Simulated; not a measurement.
In a bare Rh wire along [110], 9 atoms a period, spin-degenerate bands cross the Fermi level 11 times between Γ and the zone edge.

Computed with PBE (plane waves to 420 eV, PAW). Mesh 1×1×24. No spin polarisation, so a magnetic state wasn't tested. It repeats along c; a and b span vacuum. An idealised model, cut from the bulk lattice. Symmetry and one short period hold its shape; lower forms weren't sought.

What are the conductance and the two-terminal resistance of a perfect, endless piece?

Each crossing on the half of the zone with k > 0 has a partner at −k, so it gives one mode in each direction. Counting spin there are 22 modes, each carrying e²/h = 38.74 μS. G = 22 × 38.74 = 852.3 μS and R = 1/G = 1.17 kΩ, whatever the length. Scattering by phonons, roughness and contacts can only raise R.
